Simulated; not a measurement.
Consider the following.

End structure of the (210) surface of fluorite in its 1x1 cell (cut with top plane Ca, bottom plane Ca), relaxed from an ideal cut (the real face may reconstruct), outermost plane spacing 0.62 Å in the ideal cut (one of several cuts of this face), with 1 Ca a cell over the bulk's ratio:

```
CELL_PARAMETERS angstrom
      5.51000     0.00000     0.00000
     -2.75500     6.16037     0.00000
      0.00000     0.00000    27.50000
ATOMIC_POSITIONS crystal
  Ca 0.31783 0.63552 0.30333
  F  0.69474 0.90839 0.32353
  F  0.21366 0.90843 0.32351
  Ca 0.59561 0.19134 0.34602
  F  0.99894 0.49345 0.36267
  F  0.49454 0.49359 0.36272
  Ca 0.90349 0.80698 0.38525
  F  0.30143 0.10295 0.41210
  F  0.80152 0.10298 0.41211
  Ca 0.19976 0.39954 0.43311
  F  0.59957 0.69913 0.45410
  F  0.09955 0.69911 0.45409
  Ca 0.49928 0.99855 0.47862
  F  0.90018 0.30001 0.50000
  F  0.39982 0.29999 0.50000
  Ca 0.80072 0.60145 0.52138
  F  0.20045 0.90089 0.54591
  F  0.70043 0.90087 0.54590
  Ca 0.10024 0.20046 0.56689
  F  0.49848 0.49702 0.58789
  F  0.99857 0.49705 0.58790
  Ca 0.39651 0.79302 0.61475
  F  0.80546 0.10641 0.63728
  F  0.30106 0.10655 0.63733
  Ca 0.70439 0.40866 0.65398
  F  0.08634 0.69157 0.67649
  F  0.60526 0.69161 0.67647
  Ca 0.98217 0.96448 0.69667
```

Model: 28-atom slab, Ca10F18, 11.1 Å thick at the start, 5x4x1 mesh, Fermi-Dirac 0.025 eV, dipole correction, all atoms relaxed; held to the part of the start's symmetry that mesh and held atoms allow; no spin (no spin-polarised run to compare, though such a face may carry moments), no spin-orbit, no U. The slab comes out metallic, with partly filled bands at the Fermi level.

Task: Give the ionisation potential (bulk valence edge below the top vacuum level) at the level the program with PBE.

Result: 9.28 eV

Task: What is the computed work function of the top face (PBE)?

Result: 3.07 eV
